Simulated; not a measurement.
Level of theory: PBE (plane waves to 420 eV, PAW).

Plane-averaged electrostatic potential energy along the normal, in eV from the highest filled level, for the (100) surface of silicon, from a spin-polarised start, 2 pairs of surface atoms bonded, Cl on both atoms of one pair (paired Si at depth 0.0 Å) alone (bottom of the slab: built like the top, H on every dangling bond, free):

```csv
z (Å),V (eV)
3.85,4.93
4.15,4.93
4.44,4.93
4.74,4.93
5.04,4.93
5.33,4.93
5.63,4.93
5.93,4.92
6.22,4.92
6.52,4.91
6.81,4.90
7.11,4.85
7.41,4.74
7.70,4.46
8.00,3.61
8.30,2.61
8.59,2.79
8.89,1.58
9.19,-1.61
9.48,-4.53
9.78,-5.50
10.07,-4.79
10.37,-4.56
10.67,-5.53
10.96,-5.76
11.26,-4.46
11.56,-3.09
11.85,-3.89
12.15,-5.19
12.44,-5.05
12.74,-3.66
13.04,-3.25
13.33,-4.65
13.63,-5.51
13.93,-4.67
14.22,-3.15
14.52,-3.63
14.81,-5.19
15.11,-5.43
15.41,-4.07
15.70,-2.98
16.00,-4.26
16.30,-5.49
16.59,-5.06
16.89,-3.47
17.19,-3.26
17.48,-4.82
17.78,-5.48
18.07,-4.47
18.37,-3.15
18.67,-3.79
18.96,-5.15
19.26,-5.13
19.56,-3.74
19.85,-3.12
20.15,-4.71
20.44,-6.25
20.74,-6.40
21.04,-5.39
21.33,-4.78
21.63,-4.61
21.93,-3.27
22.22,-0.81
22.52,1.78
22.81,3.07
23.11,2.63
23.41,1.79
23.70,1.68
24.00,2.52
24.30,4.04
24.59,5.16
24.89,5.53
25.19,5.66
25.48,5.71
25.78,5.72
26.07,5.73
26.37,5.73
26.67,5.73
26.96,5.73
27.26,5.73
27.56,5.73
27.85,5.73
28.15,5.73
```

Model: 46-atom slab, 15.8 Å thick at the start with caps and adatoms, 4x4x1 mesh, Fermi-Dirac 0.025 eV, dipole correction, 8 atoms held, the rest relaxed; held to the start's symmetry, so lower structures may exist; spin-polarised from one start with parallel moments (other orders not tried), no spin-orbit, no U. The starting moment vanished. It is one candidate, not shown to be the stable structure of the face.

Question: The surface cell has an area of 59.84 Å². What dipole along the normal does the step between the two vacuum levels imply?

Answer: the top vacuum level lies 0.81 eV above the bottom one; p = −ε₀ A ΔV (ε₀ = 0.005526 e/(V·Å)) gives -0.27 e·Å a cell.
